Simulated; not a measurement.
An input for the program (PBEsol) and the part of its output that reports the quasi-harmonic study. Lengths are of the primitive cell. Dynamical quadrupoles are not included, which affects long acoustic waves in this non-centrosymmetric crystal.

Input:
```yaml
crystal:
  lattice:
    - [2.6928510916, 0.0, 0.0]
    - [-1.3464255458, 2.3320774539, 0.0]
    - [0.0, 0.0, 4.3727352915]
  atoms:
    - { symbol: Be, position: [0.3333333333, 0.6666666667, 0.9998980639] }
    - { symbol: Be, position: [0.6666666667, 0.3333333333, 0.4998980639] }
    - { symbol: O, position: [0.3333333333, 0.6666666667, 0.3776019361] }
    - { symbol: O, position: [0.6666666667, 0.3333333333, 0.8776019361] }
kpoints:
  mp_grid: { grid: [10, 10, 6] }
hamiltonian:
  xc: pbesol
  pseudopotentials: { kind: paw }
scf:
  occupations: { method: fixed }
phonons:
  method: dfpt
  qmesh: [5, 5, 3]
  temperatures: { t_max: 1000, t_step: 25 }
  thermal_expansion: {}
checkpoint:
  write: run
```

```
--- Thermal expansion: 17 cells in 3 rounds, 0 GPa ---
  no lower state was reached at cell 6
  without vibrations: a 2.69282, b 2.69282, c 4.37277 Å, V 27.4601 Å³, B 217.61 GPa
  at 0 K: a 2.70643, b 2.70643, c 4.39219 Å, V 27.8616 Å³, B 210.32 GPa
  zero-point expansion: a +0.505, b +0.505, c +0.444, V +1.462 %
      T/K        a/Å        b/Å        c/Å       V/Å³ | expansion of a, b, c, V (1e-6/K)   | that of V in the mean from 25 °C | C_P, C_V (J/mol K of the cell) | B_T, B_S (GPa)
     0.00    2.70643    2.70643    4.39219    27.8616 |    0.00    0.00    0.00    0.00 |    4.82 |     0.000     0.000 |   210.32   210.32
   100.00    2.70645    2.70645    4.39221    27.8622 |    0.33    0.33    0.21    0.87 |    7.16 |     5.886     5.885 |   210.28   210.29
   200.00    2.70680    2.70680    4.39264    27.8719 |    2.50    2.50    2.04    7.03 |   10.89 |    29.846    29.811 |   209.64   209.88
   298.15    2.70781    2.70781    4.39403    27.9017 |    5.08    5.08    4.34   14.50 |       - |    52.558    52.338 |   208.06   208.94
   375.00    2.70904    2.70904    4.39574    27.9379 |    6.61    6.61    5.70   18.93 |   16.84 |    65.143    64.677 |   206.45   207.94
   475.00    2.71103    2.71103    4.39854    27.9968 |    8.01    8.01    6.95   22.97 |   19.27 |    76.162    75.300 |   204.08   206.42
   575.00    2.71334    2.71334    4.40180    28.0653 |    8.96    8.96    7.80   25.73 |   21.17 |    83.321    82.025 |   201.56   204.75
   675.00    2.71587    2.71587    4.40538    28.1405 |    9.65    9.65    8.42   27.72 |   22.71 |    88.189    86.440 |   198.93   202.96
   775.00    2.71857    2.71857    4.40920    28.2209 |   10.18   10.18    8.90   29.26 |   23.99 |    91.669    89.455 |   196.24   201.09
   875.00    2.72140    2.72140    4.41322    28.3055 |   10.61   10.61    9.30   30.53 |   25.08 |    94.278    91.589 |   193.48   199.16
   975.00    2.72434    2.72434    4.41740    28.3936 |   10.99   10.99    9.64   31.61 |   26.04 |    96.322    93.146 |   190.67   197.17
  1000.00    2.72509    2.72509    4.41847    28.4161 |   11.07   11.07    9.72   31.87 |   26.27 |    96.769    93.468 |   189.96   196.67
  stiffness (GPa) against the strains that keep the symmetry, 3 along the crystal's axis
    without vibrations: C11 + C12 562.22, C13 89.77, C33 474.99
  the static fit leaves 0.000 meV an atom of the energies and, of the stresses, 0.000 GPa of each cell's largest along a strain (root mean squares over the cells), whose Pulay part it has at -0.018 GPa
  vibrations' free energy: its fit passes through its cells
  the electrons' free energy at temperature is not in it: every band gap is over 1.03 eV
  free energies summed between the sampled wave vectors
  estimated error of the fitted expansion in any direction: up to 0.316e-6/K, at 1000 K (an estimate, not a bound: it was exceeded on models of known expansion)
  by sums over the sampled wave vectors an expansion of the volume parts by up to 0.09e-6/K
  by a static energy of one degree less an expansion of the volume parts by up to 0.01e-6/K
  the FFT grids of the static calculations differ: 20 × 20 × 32, 20 × 20 × 36
  band gaps on the cells' k-points are 6.801 to 7.823 eV
```

Warnings of the run: phonon_interpolation_lacks_quadrupole_term, thermal_expansion_settings.

Cost: about 2.2 core-hours (a rough figure).

No phase change or melting is allowed for: the numbers belong to this structure as given.

The program is a code for electronic structure.
